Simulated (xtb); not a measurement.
xtb 6.7.1, GFN2-xTB: C[Si](C)(c1ccc2c(c1)oc1ccccc12)c1c(F)c(F)cc(F)c1F, 40 atoms. The geometry is a generated start, not checked to be a minimum at this level.

```json
{
  "run_flags": "--grad",
  "method": "GFN2-xTB",
  "--acc": "1 (default)",
  "--etemp (K)": "300 (default)",
  "basis_functions": "124",
  "valence_electrons": "132"
}
```

One run each on 1 thread. Values of broydamp tried: 0.02, 0.05, 0.1, 0.2, 0.4 (default), 0.6, 0.8, 1.

Q: Predict the course of the SCC iterations along this series.

A: Fewest SCC iterations, within one of each other: 0.2 with 15, 0.4 (default) with 14, 0.6 with 14, 0.8 with 15. The count rises to 22 at 0.02. All converge to one solution.

| broydamp | SCC iterations | end |
|---|---|---|
| 0.02 | 22 | same solution |
| 0.05 | 19 | same solution |
| 0.1 | 17 | same solution |
| 0.2 | 15 | same solution |
| 0.4 (default) | 14 | same solution |
| 0.6 | 14 | same solution |
| 0.8 | 15 | same solution |
| 1 | 16 | same solution |
